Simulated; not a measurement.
Take PbI2 in the CdI2 type structure (space group P-3m1, No. 164; a = 4.5590 Å, c = 6.9727 Å) as the base.

Method: PBE-D3(BJ), no spin-orbit coupling.

Before the change:

| Quantity | Result |
|---|---|
| Volume per atom | 41.84 Å³ |

Modification: every Pb is replaced by Ge, then cell and atoms are relaxed.

Q: Predict the new volume per atom.

A: The volume per atom shrinks by 6.753 Å³, from 41.84 Å³ to 35.08 Å³.

No phonon test of stability was made.
